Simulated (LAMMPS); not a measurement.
LAMMPS 22 Jul 2025, classical MD, SNAP (Ni_Zuo_JPCA2020.snapcoeff): Ni, 864 atoms.

```yaml
task: MD, nve
potential: SNAP, Ni_Zuo_JPCA2020.snapcoeff Ni_Zuo_JPCA2020.snapparam
copies_of_the_repeat_unit: 6×6×6
shape (slab and sphere leave vacuum in the box): bulk
steps: 400
timestep: 1 fs
thermo: 50
newton: on (default)
atom_modify sort (bins of 2 Å where set): 1000 (default)
comm_style: brick (default)
box: 21.1 × 21.1 × 21.1 Å
start: generated fcc lattice, warmed in an untimed run
```

All runs start from one configuration, warmed at this fixed volume for 300 steps under a thermostat at 100 K. The run at a skin of 2 Å has a mean temperature of 101 K and a mean pressure of 0.2 GPa.

Single runs; times are not shown.

With neigh_modify every 1 delay 0 check yes, skins of 0.1, 0.3, 0.5, 1, 1.5, 2, 3 Å were run. Further schedules:
- skin 2 Å, every 100 delay 0 check no
- skin 0.3 Å, every 20 delay 0 check no
- skin 1 Å, every 20 delay 0 check no
- skin 0.3 Å, every 100 delay 0 check no
- skin 2 Å, every 10 delay 0 check yes
- skin 0.3 Å, every 10 delay 0 check yes
- skin 1 Å, every 10 delay 0 check yes

A schedule rebuilds too seldom if it shows a dangerous build, rebuilds less often than the check at every step does at that skin, or fails.

**Question.** How often does the distance check rebuild the lists at each skin, and which schedules rebuild too seldom?

**Answer.** With the check at every step the rebuilds are 37 at 0.1 Å, 12 at 0.3 Å, 3 at 0.5 Å, 0 at 1 Å, 0 at 1.5 Å, 0 at 2 Å, 0 at 3 Å. Too seldom: skin 0.3 Å, every 100 delay 0 check no; skin 0.3 Å, every 10 delay 0 check yes.

```tsv
setting	rebuilds	dangerous builds	list entries an atom	change of the total energy (meV/atom)
skin 0.1 Å, every 1 delay 0 check yes	37	—	18.2	under 0.001
skin 0.3 Å, every 1 delay 0 check yes	12	—	40.9	under 0.001
skin 0.5 Å, every 1 delay 0 check yes	3	—	42.0	under 0.001
skin 1 Å, every 1 delay 0 check yes	0	—	53.9	under 0.001
skin 1.5 Å, every 1 delay 0 check yes	0	—	70.9	under 0.001
skin 2 Å, every 1 delay 0 check yes	0	—	81.7	under 0.001
skin 3 Å, every 1 delay 0 check yes	0	—	139	under 0.001
skin 2 Å, every 100 delay 0 check no	4	not counted	81.7	under 0.001
skin 0.3 Å, every 20 delay 0 check no	20	not counted	40.9	under 0.001
skin 1 Å, every 20 delay 0 check no	20	not counted	53.9	under 0.001
skin 0.3 Å, every 100 delay 0 check no	4	not counted	40.9	under 0.001
skin 2 Å, every 10 delay 0 check yes	0	0	81.7	under 0.001
skin 0.3 Å, every 10 delay 0 check yes	10	0	40.9	under 0.001
skin 1 Å, every 10 delay 0 check yes	0	0	53.9	under 0.001
```

Where the energy changes as in the checked runs, the late rebuilds cost nothing that shows in this run. List entries are as LAMMPS prints them (Ave neighs/atom).
